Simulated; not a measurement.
Adsorption energy and surface dipole of H on the 1x1 (100) surface of rock-salt ZrC (cut with top plane C + Zr), one in a 1x1 cell, started at the site 'bridge C-Zr (span 2.4 Å)', worked from the runs' numbers; total energies count from the potentials' own zero.

Host crystal: rock-salt ZrC, a metal or without a clear band gap (PBE).

Calculation: PBE (plane waves to 420 eV, PAW).

Model: 9-atom slab, 7.0 Å thick at the start under the adsorbate (thin: gaps and levels are the slab's own), 8x8x1 mesh, Fermi-Dirac 0.1 eV, dipole correction, 4 atoms held, the rest relaxed; start symmetry kept, larger cells not searched; no spin, no spin-orbit, no U, no dispersion correction. At the end H has left the bridge and is bonded to C, tilted off the top site (C–H 1.14 Å; the nearest Zr is 2.41 Å away). In PBE it is, or lies within 0.03 eV of, the lowest of the starts that converged.

| quantity | value |
|---|---|
| slab with the adsorbate | -17759.860 eV |
| clean slab, same cell and mesh | -17743.739 eV |
| reference, ½ H2(g) | -15.872 eV |
| area of the cell | 11.09 Å² |
| change of the step from the bottom to the top vacuum level | -1.962 eV |

Task: What is the adsorption energy against this reference?

Result: E(slab + adsorbate) − E(slab) − E(reference) = -0.25 eV, so in this state the adsorbate is more stable than in the reference, at a coverage of 9.02 a nm².

Task: What dipole does adsorption add to the slab along the outward normal (Helmholtz relation, ε₀ = 0.005526 e/(V·Å))?

Result: p = −ε₀·A·ΔV = 0.120 e·Å = 0.58 D; its positive end points to the vacuum, which lowers the vacuum level.
